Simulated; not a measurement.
We consider cubic perovskite RbCaF₃ (cubic form, which distorts at low temperature), described by r²SCAN+rVV10 (plane waves, PAW).

Numerical settings: plane-wave cutoff 560 eV, 8×8×8 k mesh, Fermi–Dirac smearing 0.01 eV, scalar-relativistic PAW data made under PBE.

Computed at the level's own relaxed cell.

### Question
What does this level give for the bulk modulus B0, lattice constant a, band gap, smallest direct gap on the k points sampled and equilibrium volume per atom?

### Answer

- bulk modulus B0 = 57.8 GPa
- lattice constant a = 4.426 Å
- band gap = 7.43 eV
- smallest direct gap on the k points sampled = 7.55 eV
- equilibrium volume per atom = 17.34 Å³/atom

Note: the relaxation could not lower the start's symmetry, so the cell can be a saddle point above a distorted one.

Spin–orbit coupling is not included.

The computed numbers hold no vibrational or temperature effects.

Computing time: roughly 80 core-seconds.
